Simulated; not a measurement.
## (Hf,Zr)SiO4: HfZrO₈Si₂

A 24-atom cell of (Hf,Zr)SiO4 started in the zircon structure, site fractions Hf 0.500, Zr 0.500, short-range order 0.00 in the first shell of the mixed sites (0 is random, a negative value favours unlike neighbours), space group Pmma at the end, an ordered arrangement that its symmetry holds.

The mixing enthalpy is taken against the end members in the zircon type (which need not be the stable form of HfO4Si and ZrO4Si), relaxed in the same cell and mesh.

Methods: PBE (plane waves to 420 eV, PAW); PBE with spin-orbit coupling (plane waves to 420 eV, PAW); HSE06 (plane waves to 420 eV, PAW). Geometries and values that name no level are of the first. Values not marked SOC have no spin–orbit coupling; PBE gaps are too small against experiment. Its k-point mesh 4×4×4, Fermi–Dirac width 0.01 eV. HSE06 ran on meshes of its own (3×3×3); its edges and gaps are taken over the mesh and over extra points off it, mostly where PBE has its edges.

* **volume per atom**: 11.13 Å³
* **O–Zr bonds**: 2.216 Å on average, from 2.148 to 2.285 (16)
* **Hf–O bonds**: 2.210 Å on average, from 2.143 to 2.279 (16)
* **O–Si bonds**: 1.639 Å on average, from 1.638 to 1.639 (16)
* **Si–Zr bonds**: 3.010 Å on average, from 3.008 to 3.011 (4)
* **mixing enthalpy per site of the mixed sublattice**: 1 meV
* **departure of the mean lattice parameter from Vegard's line**: under 0.15 %, inside the noise of the relaxations
* **PBE gap over the mesh and listed points off it**: 4.64 eV
* **HSE06 gap (3×3×3 mesh and points off it)**: 6.39 eV
* **PBE+SOC gap on the 4×4×4 mesh**: 4.67 eV (the PBE gap above also takes in points off the mesh, so their difference is no measure of spin–orbit coupling)

```xyz
24
Lattice="0.0000 0.0000 -6.0198 0.0000 6.6610 0.0000 6.6609 0.0000 0.0000" Properties=species:S:1:pos:R:3 pbc="T T T"
Zr     0.0000     0.0000     0.0023
Hf     3.3304     3.3305    -3.0122
Zr     0.0000     3.3305    -4.5172
Hf     3.3304     0.0000    -1.5027
Si     3.3304     0.0000    -4.5111
Si     0.0000     3.3305    -1.5087
Si     0.0000     0.0000    -3.0061
Si     3.3304     3.3305    -0.0037
O      3.3304     2.1043    -1.0914
O      0.0000     5.4361    -4.0938
O      4.5518     0.0000    -5.6045
O      1.2297     3.3305    -2.5909
O      6.6609     1.2249    -4.0938
O      3.3304     4.5567    -1.0914
O      2.1091     0.0000    -5.6045
O      5.4311     3.3305    -2.5909
O      3.3304     1.2262    -3.4235
O      0.0000     4.5554    -0.4210
O      1.2297     0.0000    -1.9239
O      4.5518     3.3305    -4.9302
O      3.3304     5.4348    -3.4235
O      0.0000     2.1056    -0.4210
O      2.1091     3.3305    -4.9302
O      5.4311     0.0000    -1.9239
```
